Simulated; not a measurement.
Cell and atoms of amorphous Al52O78:

```xyz
130
Lattice="11.9893 0.3542 -0.2762 0.3542 10.4889 -0.2235 -0.2762 -0.2235 11.8081" Properties=species:S:1:pos:R:3 pbc="T T T"
Al     0.9534     0.4602     9.0298
Al     2.9655     6.0502     4.9807
Al     4.2121     0.3681     1.9011
Al     4.5637     6.2256    10.7071
Al     7.0036     4.8639    10.4517
Al     8.1261     7.3627     3.2214
Al     4.0061     8.9547     5.6280
Al     5.3699     3.5834     0.5766
Al     6.5485     9.7916     4.0623
Al    11.8588     7.7950     7.5422
Al     6.1718     8.4010     1.1164
Al    10.7508     5.3900     3.0887
Al     4.2183     8.9759    10.9918
Al     1.3003     8.8600     4.9842
Al     4.6976     1.2149    11.0430
Al     7.6791     3.6881     5.7313
Al     1.4454    10.0270     0.3242
Al     8.8910     6.7338     6.3484
Al     6.1091     6.7858     5.0176
Al     0.0533     2.0882    11.3541
Al     6.5776     7.4345     8.2821
Al     2.0297     3.3765     7.3569
Al     2.9404     4.5558     2.3934
Al    11.3270     0.6837     3.0981
Al     8.8449    10.2565     2.1091
Al     7.5364     9.4894    10.4717
Al     2.3592     5.7929     8.8078
Al     7.4387     1.7487     0.8604
Al     8.1612     0.8677     6.2218
Al    11.2793    10.3551     6.0297
Al     0.3574     5.0368     0.5478
Al     1.0815     3.5683     4.8198
Al     8.9581     7.1487     0.1518
Al    10.2295     2.1126     8.2959
Al     5.2788    10.2747     8.1801
Al    11.0403     8.1481     2.3170
Al     2.2855     0.7737     6.7768
Al     9.4962     7.1820     9.1422
Al     9.6055     0.6454    11.1005
Al     7.4046     1.8125     9.3427
Al    11.5074     8.0394    11.0323
Al     1.8376     1.8558     2.2707
Al     8.8937     2.7093     3.4857
Al     6.4010     4.5734     2.7613
Al     1.5635     7.0361     2.1539
Al     5.0649     2.2996     7.2004
Al     2.3589     3.7315    11.2061
Al    11.6327     4.8919     9.1484
Al    10.6450     4.7774     6.3599
Al     4.8678     5.1080     6.8915
Al     9.5084     3.9619     0.6289
Al     3.0733     8.1517     8.1546
O     10.0108     5.5403     9.1945
O      8.7535     2.3175     5.3131
O      4.6605     4.2167     2.1658
O      8.4666     7.8554    10.4719
O     11.3836     4.6506     4.6466
O      7.0032     3.5568     1.3505
O      2.1797     5.0579     0.8528
O      6.4139     1.6279    10.9533
O      9.6158    10.0433     5.9184
O      0.7268     3.4760    10.4333
O      7.3721     3.8332     3.9962
O      3.7454     7.7704     9.8014
O      3.8425     2.7714    11.1858
O      3.8344     3.6165     7.4451
O      9.4964     4.3693     2.3943
O      6.1653     6.2982     9.6276
O     11.3798     0.8341     7.7190
O      7.9114     7.2603     5.0233
O      2.7096    10.0804     5.1832
O      5.5041     4.8283    11.4510
O      0.6527     0.4932     2.0973
O      3.6254     6.2310     7.6614
O     10.9723     3.6444     7.6886
O      1.7138     3.4426     3.1747
O      1.7875     2.5326     0.6500
O      8.5517     1.7507     7.8170
O      1.0998     4.6911     8.2292
O      1.2986     8.1616     0.7171
O      0.1894     8.4648     6.4189
O      8.6989     5.4144    -0.1748
O     10.5639     7.7673     0.5899
O      7.7622     7.5967     1.3592
O      4.5589     8.7911     7.3171
O     10.9808     8.1727     9.1040
O      4.0661     0.8396     6.9578
O      0.8664     0.4247    10.8070
O      3.4411    10.0511     0.4345
O      4.8211     7.5610     0.3445
O     10.5433     9.8569     2.3923
O     10.5659     2.1906     3.2364
O      8.8802     4.9423     6.1449
O      4.6646     5.5976     5.1056
O      3.0705     5.1809    10.2873
O      8.3131     0.2398     9.9477
O      1.9946     4.7885     5.6696
O      5.9826     9.2332    11.4570
O     12.1734    10.6759     4.5034
O      3.2570     1.2420     2.9950
O     10.7299     6.5936     6.6739
O     12.0644     6.1363     1.9535
O      9.9311     7.0057     3.1928
O      7.5237     3.5506     9.5187
O      6.5595     6.3065     3.2236
O      2.7341     6.1413     3.1725
O      1.8344     1.8375     8.3144
O      8.0391     9.1907     3.2887
O      5.4724     8.4966     4.7645
O     10.5602     1.9315    10.0733
O     11.2771     3.9791     0.2657
O     11.2692     9.8946    11.2854
O      2.2513     9.7945     7.8607
O      5.3075     1.5088     1.0523
O      9.1585     2.2556     0.3020
O      8.3459     7.4165     7.8463
O      6.1800     6.4187     6.8426
O      2.6884     7.7033     5.4414
O      4.0114    -0.0215    10.0129
O      6.1320     3.6168     6.5829
O      8.5170    10.3899     0.3656
O      5.9244     1.3397     8.4219
O      1.4797     7.3036     8.5298
O      7.9357     1.4119     2.6386
O      1.5306     2.2920     5.9377
O     -0.0018     5.9165    10.9779
O      5.6673     9.6351     2.3901
O      6.5680     9.1367     8.8659
O      6.5693     0.4797     5.5216
O      0.7086     8.0308     3.3980
```

Method: PBE, scalar-relativistic without spin-orbit coupling (plane waves to 420 eV, PAW).

The cell was melted and quenched by ab initio molecular dynamics and then relaxed. The hot cell started wider than the set density and was brought back towards it in steps. It is a model cell: composition and starting density were chosen by hand, and all elements were melted together. No dispersion term was used. Its density started from a set value of 2.97 and ended at 2.97 g/cm³. The simulated quench (nominally 2200 K/ps over its main leg) is rapid and tends to freeze in more defects than a deposited or slowly cooled glass has. One small periodic cell is one sample of the glass; other quenches scatter about these values. Volume and shape were free in the relaxation.

Cut-offs for bonds: Al-Al 2.66 Å, Al-O 2.26 Å, O-O 1.58 Å. Two cations that share two anions don't count as bonded, nor two that share one unless they lie closer than Al-Al 2.59 Å.

Task: Give the coordination numbers, mean bond lengths and angles.

Result: 
```yaml
Mean coordination of Al by anions: 4.40 (32 with 4, 19 with 5, 1 with 6)
Mean coordination of O: 2.94 (6 with 2, 71 with 3, 1 with 4)
Mean Al-O bond: 1.838 Å (spread 0.082 Å, 229 counted)
Bond angle at Al: mean 107.9°, spread 21.3°
Bond angle at O: mean 117.1°, spread 16.2°
```

Task: List the pairs of like atoms that count as bonded by the rules above.

Result: There are none by these rules.
